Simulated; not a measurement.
Take WS2 in the 2H-MoS2 type structure (space group P6_3/mmc, No. 194; a = 3.1700 Å, c = 12.4918 Å) as the base.

The change: the layers are restacked (two layers a cell, both with the same orientation, unlike in 2H; the second shifted in plane so that its W atoms lie over the S atoms of the first and its S atoms over the hexagon centres; start P-6m2) and relaxed.

Levels (PAW): r2SCAN+rVV10 (500 eV, no spin-orbit coupling); HSE06 (420 eV, no spin-orbit coupling).

The geometry is relaxed with r2SCAN+rVV10.

| Property | Result |
|---|---|
| r2SCAN+rVV10 band gap | 1.16 eV |

Question: Predict the band gap from HSE06.

Answer: The band gap goes up by 0.45 eV (1.16 eV → 1.60 eV).

Higher levels are single points at the geometry relaxed with the first level. HSE06 was sampled on its mesh, a few special points and the semilocal edge points, so its gap is an upper bound. With W present, leaving out spin-orbit coupling can shift gaps and masses markedly. Relaxations keep the symmetry of their start, so a distortion to a lower symmetry or another phase is not found.
